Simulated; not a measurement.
BaSnO₃ under load (space group P4/mmm), PBEsol with spin-orbit coupling, rigid bands. Condition of this run: uniaxial stress zz = 1 GPa (compression positive) (the target of the relaxation). Band gap 0.88 eV, N_c = 1.69e18 cm⁻³ and N_v = 3.01e20 cm⁻³ at 300 K, conductivity masses along y (a = (4.13, 0.00, 0.00) Å; b = (0.00, 4.13, 0.00) Å; c = (0.00, 0.00, 4.11) Å) of 0.171 mₑ (electrons) and 1.99 mₑ (holes). Take k_BT = 0.02585 eV.

Task: A film of it is 3 nm thick, with its normal along the direction named. Estimate the confinement energies in an infinite well.

Result: ħ²π²/(2m t²) = 0.376 eV·nm²/(m/mₑ × t²) gives 244 meV for electrons and 21.0 meV for holes, so the gap would widen to about 1.15 eV. Finite barriers and nonparabolic bands lower this, and with several valleys or bands the heaviest mass along the normal sets the lowest level, not this average.

Task: What thermal injection velocity √(2k_BT/πm) limits a ballistic channel along the direction named?

Result: 1.30e7 cm/s for electrons and 3.81e6 cm/s for holes, a ratio of √(m_h/m_e) = 3.41, for dilute carriers.

Task: Find the intrinsic carrier density and the intrinsic Fermi level.

Result: n_i = √(N_c N_v) exp(−E_g/2k_BT) = 2.26e19 × exp(−17.02) = 9.2e11 cm⁻³. The level lies (k_BT/2) ln(N_v/N_c) = 67 meV from mid-gap (positive towards the conduction band). Each 0.1 eV added to the gap lowers n_i by a factor of 6.9.

Rigid bands with the computed gap, which PBEsol puts far below the measured one, so the real intrinsic density is many orders of magnitude lower; masses take one relaxation time for all states.
